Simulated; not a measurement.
Subject: the formation energy of LaNbN3 (R3c) from the elements. Reaction: La (P6₃/mmc) + Nb (bcc) + 3/2 N2 (gas) → LaNbN3 (R3c). A negative value means that the right-hand side lies lower. The value is per atom of the solid.

LaNbN3 (R3c), 10 atoms in the cell; this is a structure built by hand that this text hasn't matched to a measured one; metallic (partly filled levels) with PBE; spin state with PBE: run without spin, k-point mesh 8×8×8 on the run's own vectors.
```
LaNbN3
1.0
    2.90076     1.67475     4.68841
   -2.90076     1.67475     4.68841
    0.00000    -3.34951     4.68841
La Nb N
2 2 6
Direct
  0.53731   0.53731   0.53731
  0.03731   0.03731   0.03731
  0.78990   0.78990   0.78990
  0.28990   0.28990   0.28990
  0.11470   0.55541   0.98437
  0.98437   0.11470   0.55541
  0.55541   0.98437   0.11470
  0.61470   0.48437   0.05541
  0.48437   0.05541   0.61470
  0.05541   0.61470   0.48437
```

La (P6₃/mmc), 4 atoms in the cell, k-point mesh 18×18×6 on the run's own vectors. Conventional cell: a = b = 3.769 Å, c = 12.113 Å, α = β = 90.00°, γ = 120.00°.

Nb (bcc, Im-3m), 1 atom in the cell; spin state with PBE: run without spin, k-point mesh 26×26×26 on the run's own vectors. Conventional cell: a = 3.312 Å, b = 3.312 Å, c = 3.312 Å, α = 90.00°, β = 90.00°, γ = 90.00°.

An isolated N2 molecule (singlet) in a box of 11 × 11 × 13 Å.

Plane-wave PAW calculations with the program, its default PAW set, cutoff 500 eV. The structures are at rest with PBE; other levels are single points on them. Neutral cells; Fermi-Dirac smearing of at most 0.10 eV in the solids, energies taken to zero width. The lattices are those relaxed with PBE, so at other levels the solids can be strained. A dispersion term (D3(BJ), or D4 for r2SCAN) was computed beside these levels and is taken off wherever the name lacks it. Nuclei at rest; no vibrational terms. No structure search was made; lower ones may exist. The runs are scalar-relativistic, without spin-orbit coupling. The d electrons get no Hubbard U.

### Question
Predict the value from r2SCAN.

### Answer
-1.17 eV/atom, for La (P6₃/mmc) + Nb (bcc) + 3/2 N2 (gas) → LaNbN3 (R3c).
